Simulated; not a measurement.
## Bi2TeO2 (space group I4/mmm, No. 139; the known layered oxytelluride Bi2O2Te)

```xyz
5
Lattice="-1.9834 1.9834 6.3146 1.9834 -1.9834 6.3146 1.9834 1.9834 -6.3146" Properties=species:S:1:pos:R:3 pbc="T T T"
Bi     0.0000     0.0000     4.3895
Bi     0.0000     0.0000     8.2397
O      0.0000     1.9834     3.1573
O      1.9834     0.0000     3.1573
Te     0.0000     0.0000     0.0000
```

All numbers come from PBEsol (plane waves to 420 eV, PAW, without spin-orbit coupling). k-mesh 17×17×17 (Γ-centred); smearing 0.05 eV (Fermi–Dirac).

| Item | Value |
|---|---|
| Volume per atom | 19.87 Å³ |
| Density | 9.65 g/cm³ |
| Band gap | zero |
| Total energy | -6501.366 eV/atom (σ→0; compares only within this code and set-up) |

Spin-orbit coupling, missing from the scalar runs, can matter with Bi and Te. Stability against distortions was not tested. The final runs are not spin-polarised. Real Bi2O2Te is a narrow-gap semiconductor, so the zero gap here is a miss of this level of theory rather than a property of the material.

The program is an electronic-structure code.
